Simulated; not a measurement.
Starting structure for a constructed model of the (0001) surface of hcp Zr, a layer of Pt in place of the second plane (bottom of the slab: a bare face, its two planes held).

```yaml
crystal:
  lattice:
    - [3.23249, 0.00000, 0.00000]
    - [-1.61625, 2.79942, 0.00000]
    - [0.00000, 0.00000, 28.50000]
  atoms:
    - { symbol: Zr, position: [0.66667, 0.33333, 0.28145] }
    - { symbol: Zr, position: [0.33333, 0.66667, 0.37216] }
    - { symbol: Zr, position: [0.66667, 0.33333, 0.46286] }
    - { symbol: Zr, position: [0.33333, 0.66667, 0.55356] }
    - { symbol: Pt, position: [0.66667, 0.33333, 0.63605] }
    - { symbol: Zr, position: [0.33333, 0.66667, 0.71855] }
```

Level of theory: PBE (plane waves to 420 eV, PAW).

Set-up: 6 atoms, 12.5 Å thick at the start; mesh 13x13x1; 0.1 eV smearing; dipole correction on; 2 atoms held, the rest relaxed; held to the start's symmetry, so lower structures may exist; no spin, no spin-orbit, no U. Held atoms (counted from 1): 1, 2.

Question: Which atoms move most when this structure relaxes, how far, and what energy is gained?

Answer: the energy falls by 0.38 eV. It is one candidate, not shown to be the stable structure of the face. Moves over a fifth of the largest (Å, atoms counted from 1):

```tsv
atom	Δx	Δy	Δz
Zr6	0.00	0.00	-0.50
Pt5	0.00	0.00	-0.10
```

Path of the relaxation:

```tsv
step	E − E_final (eV)	largest force component (eV/Å)
1	0.385	1.279
2	0.091	0.722
3	0.012	0.227
4	0.000	0.049
5	0.000	0.017
```
